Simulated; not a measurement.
# Response to strain in GaP

The reference is GaP in the zinc blende structure (space group F-43m, No. 216; a = 5.5060 Å). Axes: x, y, z lie along the cube axes.

Strains are applied to the cell and any free atomic positions relax.

All numbers come from PBE (PAW; 420 eV plane waves; without spin-orbit coupling).

Computed cases, in order: uniaxial strain ε_zz = −3.00 %; uniaxial strain ε_zz = −2.50 %; uniaxial strain ε_zz = −2.00 %; uniaxial strain ε_zz = −1.50 %; uniaxial strain ε_zz = −1.00 %; uniaxial strain ε_zz = −0.50 %; the unstrained base; uniaxial strain ε_zz = +0.50 %; uniaxial strain ε_zz = +1.00 %; uniaxial strain ε_zz = +1.50 %; uniaxial strain ε_zz = +2.00 %; uniaxial strain ε_zz = +2.50 %; uniaxial strain ε_zz = +3.00 %.

Question: Between which two neighbouring cases does the gap turn between direct and indirect?

Answer: Between uniaxial strain ε_zz = −0.50 % (1.58 eV, indirect, Γ → N) and the unstrained base (1.58 eV, direct at Γ). The whole series: uniaxial strain ε_zz = −3.00 %: 1.31 eV, indirect, Γ → Γ–M (87 % along); uniaxial strain ε_zz = −2.50 %: 1.37 eV, indirect, Γ → Γ–M (87 % along); uniaxial strain ε_zz = −2.00 %: 1.42 eV, indirect, Γ → Γ–M (87 % along); uniaxial strain ε_zz = −1.50 %: 1.48 eV, indirect, Γ → Γ–M (87 % along); uniaxial strain ε_zz = −1.00 %: 1.53 eV, indirect, Γ → Γ–M (87 % along); uniaxial strain ε_zz = −0.50 %: 1.58 eV, indirect, Γ → N; the unstrained base: 1.58 eV, direct at Γ; uniaxial strain ε_zz = +0.50 %: 1.53 eV, direct at Γ; uniaxial strain ε_zz = +1.00 %: 1.48 eV, direct at Γ; uniaxial strain ε_zz = +1.50 %: 1.43 eV, direct at Γ; uniaxial strain ε_zz = +2.00 %: 1.38 eV, direct at Γ; uniaxial strain ε_zz = +2.50 %: 1.33 eV, direct at Γ; uniaxial strain ε_zz = +3.00 %: 1.28 eV, direct at Γ.

Stability against distortions was not tested. The real GaP has an indirect gap at ambient pressure; PBE orders its close-lying valleys differently. Labels are those of the standard path for the cell's own space group.
